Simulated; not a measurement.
Consider SrTiO₃ in the cubic perovskite structure (space group Pm-3m, No. 221; a = 3.936 Å). Axes: x, y, z lie along the cube axes.

All numbers come from PBE, no spin-orbit coupling.

Before the change:

```
Item                    Value
-------------------  --------
Smallest direct gap   2.20 eV
Band gap              1.84 eV
Pressure             0.01 GPa
```

It is then changed as follows: a pure shear with ε_xy = ε_yx = 0.0133, atoms relaxed at fixed cell.

Q: What happens to the energy relative to the base?

A: The energy increases by 3.0 meV/atom.

Q: How does this affect the smallest direct gap?

A: The smallest direct gap shrinks by 0.12 eV (2.20 eV → 2.08 eV).

Q: Predict the new band gap.

A: The band gap decreases by 0.06 eV to 1.78 eV.

Q: Estimate the effect on the pressure.

A: The pressure (mean of the normal stresses, compression positive) hardly moves (0.01 GPa against 0.06 GPa).

The cells carry an imposed strain or load. No phonon test of stability was made. All final runs are without spin polarisation. Many cubic perovskites are stable only at high temperature; tilts and polar distortions were not tested.
